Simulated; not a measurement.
## NaF, response to strain

Start from NaF in the rock salt structure (space group Fm-3m, No. 225; a = 4.629 Å). Axes: x, y, z lie along the cube axes.

Strains are applied to the cell and any free atomic positions relax.

Method: PBEsol (PAW; 420 eV plane waves; scalar-relativistic without spin-orbit coupling).

Notes on the quantities. energy relative to the base: free energy F; pressure: mean of the normal stresses, compression positive.

```json
[
 {"variant": "base", "shortest interatomic distance": "2.315 Å", "energy relative to the base": "0 meV/atom", "pressure": "0.00 GPa", "band gap": "6.20 eV"},
 {"variant": "uniaxial strain ε_zz = −3.00 %", "shortest interatomic distance": "2.245 Å", "energy relative to the base": "+4.1 meV/atom", "pressure": "1.71 GPa", "band gap": "6.36 eV"},
 {"variant": "uniaxial strain ε_zz = −2.50 %", "shortest interatomic distance": "2.257 Å", "energy relative to the base": "___", "pressure": "___", "band gap": "___"},
 {"variant": "uniaxial strain ε_zz = −2.00 %", "shortest interatomic distance": "2.268 Å", "energy relative to the base": "+1.7 meV/atom", "pressure": "1.08 GPa", "band gap": "6.30 eV"},
 {"variant": "uniaxial strain ε_zz = −1.00 %", "shortest interatomic distance": "2.291 Å", "energy relative to the base": "+0.4 meV/atom", "pressure": "0.51 GPa", "band gap": "6.25 eV"},
 {"variant": "uniaxial strain ε_zz = −0.50 %", "shortest interatomic distance": "2.303 Å", "energy relative to the base": "+0.1 meV/atom", "pressure": "0.25 GPa", "band gap": "6.22 eV"},
 {"variant": "uniaxial strain ε_zz = +0.50 %", "shortest interatomic distance": "2.315 Å", "energy relative to the base": "+0.1 meV/atom", "pressure": "-0.24 GPa", "band gap": "6.17 eV"},
 {"variant": "uniaxial strain ε_zz = +1.50 %", "shortest interatomic distance": "2.315 Å", "energy relative to the base": "+0.8 meV/atom", "pressure": "-0.67 GPa", "band gap": "6.12 eV"},
 {"variant": "uniaxial strain ε_zz = +2.50 %", "shortest interatomic distance": "2.315 Å", "energy relative to the base": "+2.2 meV/atom", "pressure": "-1.06 GPa", "band gap": "6.07 eV"},
 {"variant": "uniaxial strain ε_zz = +3.00 %", "shortest interatomic distance": "2.315 Å", "energy relative to the base": "+3.1 meV/atom", "pressure": "-1.25 GPa", "band gap": "6.04 eV"}
]
```

Task: Some entries are withheld; estimate them.

Result: 
- uniaxial strain ε_zz = −2.50 %, energy relative to the base: +2.8 meV/atom
- uniaxial strain ε_zz = −2.50 %, pressure: 1.39 GPa
- uniaxial strain ε_zz = −2.50 %, band gap: 6.33 eV

Stability against distortions was not tested.
